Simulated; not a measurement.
Start from Sb in the diamond structure (space group Fd-3m, No. 227; a = 6.871 Å; a hypothetical phase, not in the database extracts checked; relaxed with 0.1 eV smearing). Axes: x, y, z lie along the cube axes.

Level of theory: Kohn–Sham DFT with the PBEsol functional, run with PAW and 420 eV plane waves, no spin-orbit coupling.

Now apply this change: tensor shear ε_yz = −0.18 % (engineering shear γ = -0.0036), atoms relaxed at fixed cell.

Question: What does the calculation give for the stress after the change?

Answer: The stress (xx, yy, zz, yz, xz, xy; compression positive) comes out as (0.0, 0.0, 0.0, -0.1, 0.0, 0.0) GPa. With compression positive, a yz stress of the same sign as the strain drives the shear further: the cubic phase is held by symmetry and is elastically unstable against this shear.

Question: Predict the new energy relative to the base.

Answer: The energy hardly moves.

The cells carry an imposed strain or load. No phonon test of stability was made.
